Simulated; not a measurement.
Starting geometry of a relaxation of a model of amorphous carbon (C128), as a relaxation without the moments of this run left it. It is a model cell: composition and starting density were chosen by hand, and all elements were melted together.

```xyz
128
Lattice="10.5870 -0.2235 0.0823 -0.2235 10.5569 0.1041 0.0823 0.1041 10.3828" Properties=species:S:1:pos:R:3 pbc="T T T"
C      7.0786     6.0452     6.5643
C      7.1942     0.3964     1.9268
C      2.7528     0.7451     5.5261
C      8.2380     9.6337     6.6198
C      4.4479     4.3783     7.7934
C     10.4000     4.9670     9.7977
C      0.3975     0.8091     2.8573
C      1.5330     6.9603     9.8851
C      0.3307     7.7975     9.0313
C      5.0086     7.9724    10.2074
C      9.5121     0.0411     6.3613
C      4.9783     9.3337     9.6625
C      0.9321     1.2911     6.9939
C      1.8405     1.8517     7.8166
C      8.4119     8.1778     8.7157
C     10.3680     4.4920     2.5335
C      6.9087     1.2638     7.8534
C      3.0805     2.9258     2.9077
C      2.9721     8.0478     5.0354
C      7.9648     5.2658     0.2997
C      1.9812     4.9034     8.4914
C      9.0054     7.2677     3.3185
C      8.0589     6.7486     2.4328
C      4.3857     0.7631     3.0544
C      0.6246     9.3416     0.6136
C      3.9159     0.3722     5.6185
C      3.5534     6.6092     8.1455
C      8.6182     0.5852     1.8070
C      2.5782     0.8207     1.3233
C      0.5947     5.7697     0.2834
C      6.2406     2.5281     7.2134
C      5.9399    10.1548     6.2523
C      2.7072     3.8027     3.9281
C      1.5541     4.5935     5.7259
C     10.2589     4.3263     7.5886
C      9.5458     0.2996     2.7982
C      9.4551     0.8053     8.7097
C      6.7534     3.1286     5.9426
C      8.2287     6.6887     1.0187
C      6.4405    -0.0259     7.6139
C      5.1737    -0.0228     5.2222
C     10.2116     7.7276     2.6949
C      0.5467     4.6820     8.5981
C      9.5389     7.7338     9.5074
C      0.1896     4.6107     6.1803
C      1.0963     0.7298     1.6206
C      1.4305     1.0380     5.5514
C      4.6776     2.8299     4.5885
C      8.9298     1.1529     0.5497
C      4.0673     4.3607     1.4598
C      8.0530     1.2739     8.8461
C      6.5846     6.3999     4.1770
C      6.9046     3.2990     3.4209
C      7.4506    10.0999     4.3265
C      9.0123     5.0980     9.5176
C      3.2246     2.0127     0.6685
C      2.7835     4.1327     6.2116
C      8.7327     8.5058     7.4229
C      0.7679     7.8002     3.3999
C      9.9243     7.6565     5.5183
C      6.7046    -0.0744     3.2392
C      4.3896     7.1142     3.3747
C      5.2801     0.8658     0.1735
C      7.9422     4.9264     7.0902
C      5.7547     6.3361     6.8392
C      4.7277     5.7437     7.7563
C      0.2632     4.6177     3.7850
C      5.2724     6.8124     4.4438
C      9.9373     7.9555     6.9096
C      3.1454     7.6578     7.3239
C      3.9249     7.4307     0.6881
C      7.1412     9.7856     5.6789
C      2.8506     2.6056     8.1773
C      3.4882     0.1601     2.2228
C      8.2842     3.5939     3.5994
C      5.8615     5.9892     1.6855
C      3.0618    10.0315     0.9937
C      7.9114     3.8894     6.0076
C      4.4574     6.6585     1.9155
C      1.7033     8.1903     5.6040
C      0.4214     0.1979     0.3638
C      2.4492     7.7477     0.3641
C      4.1767     2.3297     8.7408
C      0.5233     7.9817     7.6548
C      5.1297     3.0430     7.8267
C      5.0150     7.0744     5.8096
C      6.6577     3.7690     1.9967
C      4.3826    10.2793    10.5149
C      8.8161     7.1288     4.7514
C      2.0663     6.0431     2.1311
C      7.8129     1.4918    10.2331
C      0.5507     0.8936     4.4225
C      7.8934     4.2271     1.4281
C      9.8892     0.2409     5.0182
C      7.5777     6.5466     5.1940
C      3.8634     7.7542     6.0798
C      5.4538     4.5117     1.6246
C     10.2080     8.1395     1.3021
C      2.4309     6.1041     8.9466
C      1.5716     4.5115     4.2798
C      6.1257     2.9975     4.6370
C      9.0122    -0.1310     4.0017
C      8.7325     3.9291     4.8852
C      6.8373     6.3104     2.8232
C      2.9560     4.0573     7.6970
C     10.1708     0.6363     7.4445
C      8.9826     4.0645     2.3991
C      4.1118     2.1043     3.4571
C      2.0243     9.0028     0.7060
C      3.3834     5.5972     1.7662
C      1.9991     7.2269     2.9582
C      6.1706     9.4952     8.8144
C      1.7621     8.0120     6.9981
C      8.8876     4.7613     8.0944
C      6.6008     0.9536     0.6826
C      7.0385     8.4086     9.1585
C     10.0424     0.7479    10.1019
C      4.3463     1.8983    10.0109
C      3.2783     3.1046     1.4781
C     10.0396     4.3444     5.0286
C      3.5716     3.6324     5.1005
C      3.1422     7.5919     3.7325
C      5.4392     0.0887     3.8004
C      6.8134     6.3126     0.4302
C      9.2302     7.5682     0.5117
C      0.5800     8.0126     4.7982
C      0.7765     5.4388     1.5879
C      6.3344     7.4942    10.0053
```

Method: PBE-D3(BJ), scalar-relativistic without spin-orbit coupling (plane waves to 420 eV, PAW). Sampling: one k-point at (1/4, 1/4, 1/4); Fermi-Dirac width 0.01 eV; collinear spin, started from moments on atoms (at the end a net moment of 2.0 μB, with unpaired spins of both signs, a broken-symmetry state; no other order was tried). One k-point is coarse where levels lie close to the Fermi energy, as here: forces can move by some tenths of an eV/Å on a denser mesh. The cell may change its volume and shape.

Neighbours within C-C 1.76 Å count as bonded.

**Question.** What does the relaxation do?

**Answer.** The energy falls by 0 meV/atom in 7 steps, and the largest force component goes from 0.21 to 0.017 eV/Å. The run converged. The volume changes by +0.1 %, to 1161.4 Å³ (the energy change holds a step of up to some meV/atom where a fresh plane-wave basis is taken at the new cell). Stress components of up to 0.1 GPa stay. Mean coordination at one set of cut-offs (metal atoms count anions alone where O, N, F or Cl are present): C 3.05 to 3.05.

**Question.** How do the atoms move (Å, apart from the cell's own change and a common shift)?

**Answer.** 
```csv
atom,dx,dy,dz
C102,0.00,-0.06,0.01
C94,0.01,-0.06,0.01
C10,0.02,0.04,0.02
C58,0.00,-0.04,-0.02
C36,0.00,-0.04,0.01
C4,-0.01,-0.04,0.00
C69,0.00,-0.04,-0.01
C41,0.00,0.04,0.02
C26,0.00,0.03,0.02
C12,0.02,0.03,0.02
C54,-0.01,-0.03,0.01
C32,0.00,0.03,0.02
C91,0.01,0.02,0.03
C51,0.01,0.03,0.02
C40,0.01,0.03,0.01
C7,0.00,-0.03,0.01
C92,0.00,-0.03,0.01
C84,0.00,-0.03,-0.01
C112,0.02,0.02,0.01
C128,0.01,0.02,0.01
C60,0.01,-0.02,-0.02
C49,0.01,0.01,0.03
C3,0.00,0.02,0.02
C63,0.00,0.02,0.01
C11,-0.01,-0.02,0.02
C17,0.01,0.02,0.01
C116,0.02,0.02,0.00
C88,0.01,0.02,0.01
C72,-0.02,-0.01,0.01
C115,0.00,0.02,0.02
C9,0.01,-0.02,-0.01
C123,0.00,0.02,0.02
C110,-0.01,-0.02,0.02
C89,0.01,-0.02,-0.01
C71,0.01,0.02,0.00
C79,0.00,-0.01,-0.01
C106,-0.02,0.01,0.00
C28,0.00,-0.01,0.02
C37,-0.01,0.01,0.02
C13,-0.02,0.01,0.00
C113,0.01,-0.01,-0.01
C19,0.01,0.01,-0.01
C46,-0.01,-0.01,0.01
C22,0.01,-0.01,-0.01
C39,0.01,-0.01,-0.01
C15,0.01,0.00,-0.01
C14,-0.01,0.01,0.00
C83,0.00,0.01,0.01
C18,-0.01,-0.01,0.00
C76,0.00,-0.01,-0.01
C23,0.00,-0.01,-0.01
C96,0.01,0.01,-0.01
C122,0.01,0.00,-0.01
C118,0.00,0.01,0.01
C95,0.00,-0.01,-0.01
C50,-0.01,-0.01,0.01
C61,-0.01,0.00,0.01
C108,-0.01,0.00,0.01
C44,0.01,0.00,-0.01
C2,0.00,0.00,0.01
C126,0.01,0.00,-0.01
C62,0.00,0.00,-0.01
C80,0.01,0.00,-0.01
C98,0.01,-0.01,-0.01
C68,0.00,0.00,-0.01
C111,0.00,0.00,-0.01
C125,0.01,-0.01,-0.01
C104,0.00,-0.01,-0.01
C117,0.00,-0.01,0.01
C59,0.01,0.00,-0.01
C119,-0.01,0.00,0.01
C42,0.00,-0.01,-0.01
C86,0.01,0.00,-0.01
C87,-0.01,0.00,-0.01
C73,-0.01,0.01,0.00
C47,-0.01,0.01,0.01
C97,-0.01,0.00,-0.01
C70,0.01,0.00,-0.01
C93,-0.01,0.00,-0.01
C124,0.00,0.00,-0.01
C1,0.00,0.00,-0.01
C52,0.00,0.00,-0.01
C31,0.00,0.01,0.00
C81,-0.01,-0.01,0.01
C65,0.00,0.00,-0.01
C109,0.00,0.01,-0.01
C53,-0.01,0.00,0.00
C77,0.00,0.01,0.00
C75,-0.01,0.00,-0.01
C20,0.00,0.00,-0.01
C48,-0.01,0.00,0.00
C24,-0.01,0.01,0.01
C85,0.00,0.01,0.00
C103,-0.01,0.00,-0.01
C101,-0.01,0.00,0.00
C107,-0.01,0.00,-0.01
C66,0.00,0.00,-0.01
C55,0.00,0.00,-0.01
C78,0.00,0.00,-0.01
C34,0.00,0.01,0.00
C33,-0.01,0.00,0.00
C82,0.01,0.00,0.00
C27,0.00,0.00,-0.01
C16,-0.01,0.00,-0.01
C90,0.00,-0.01,0.00
C38,-0.01,0.00,0.00
C121,-0.01,0.00,0.00
C64,0.00,0.00,-0.01
C56,-0.01,0.00,0.00
C5,0.00,0.01,0.00
C100,0.00,0.00,0.00
C114,0.00,0.00,-0.01
C25,0.00,0.00,0.00
C105,0.00,0.01,0.00
C99,0.01,0.00,0.00
C74,0.00,0.00,0.00
C120,0.00,0.00,0.00
C57,0.00,0.00,0.00
C45,0.00,0.00,0.00
C67,0.00,0.00,0.00
C21,0.00,0.00,0.00
C127,0.00,0.00,0.00
C35,0.00,0.00,0.00
C6,0.00,0.00,0.00
C29,0.00,0.00,0.00
C30,0.00,0.00,0.00
C8,0.00,0.00,0.00
C43,0.00,0.00,0.00
```
